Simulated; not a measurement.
Consider GaP in the zinc blende structure (space group F-43m, No. 216; a = 5.5060 Å). Axes: x, y, z lie along the cube axes.

Method: PBE (PAW, scalar-relativistic without spin-orbit coupling).

Strains are applied to the cell and any free atomic positions relax; under biaxial strain the out-of-plane vector relaxes too.

One change was made to it. Results:

| quantity | base | after |
|---|---|---|
| valley order (the lowest conduction-band minima on the path, energy above the VBM, named in the base's zone) | Γ 1.58 eV; L along ⟨111⟩ 1.58 eV; a point along ⟨100⟩, about 1.0 Å⁻¹ from Γ 1.64 eV | a point along [100], about 1.1 Å⁻¹ from Γ 1.40 eV; L along [1-11] 1.47 eV; Γ 1.72 eV; L along [111] 1.97 eV |
| pressure (mean of the normal stresses, compression positive) | 0.01 GPa | 3.35 GPa |

Question: Which of these changes matches the shifts?
A) biaxial strain −0.42 %, plane normal [111], relaxed out of plane
B) biaxial strain −1.67 %, plane normal [111], relaxed out of plane
C) biaxial strain −2.50 %, plane normal [111], relaxed out of plane

Answer: C, biaxial strain −2.50 %, plane normal [111], relaxed out of plane. For comparison, the valley order in the other runs: biaxial strain −1.67 %, plane normal [111], relaxed out of plane gives a point along [100], about 1.0 Å⁻¹ from Γ 1.50 eV; L along [1-11] 1.51 eV; Γ 1.70 eV; L along [111] 1.84 eV; biaxial strain −0.42 %, plane normal [111], relaxed out of plane gives L along [1-11] 1.57 eV; Γ 1.62 eV; a point along [100], about 1.0 Å⁻¹ from Γ 1.62 eV; L along [111] 1.65 eV.

No phonon test of stability was made.
